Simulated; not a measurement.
Consider Ta2O5 (space group Pmmm, No. 47; a = 3.670 Å, b = 3.859 Å, c = 6.433 Å; a cell from a computed database, its experimental status unchecked).

Modification: the cell is scaled by 0.9476 in all directions, atoms relaxed at fixed cell.

Levels (PAW): PBEsol (420 eV, no spin-orbit coupling); r2SCAN (500 eV, no spin-orbit coupling); HSE06 (420 eV, no spin-orbit coupling).

At the geometry relaxed with PBEsol, these levels gave the following band gaps, in shuffled order: (a) 0.58 eV, (b) 0.99 eV, (c) 1.98 eV.

Question: Match each gap to its level.

Answer: (a) PBEsol; (b) r2SCAN; (c) HSE06.

Single points use the geometry relaxed with PBEsol. HSE06 gaps are upper bounds (no full band path). With Ta present, leaving out spin-orbit coupling can change the band edges. The cells carry an imposed strain or load. Stability against distortions was not tested.
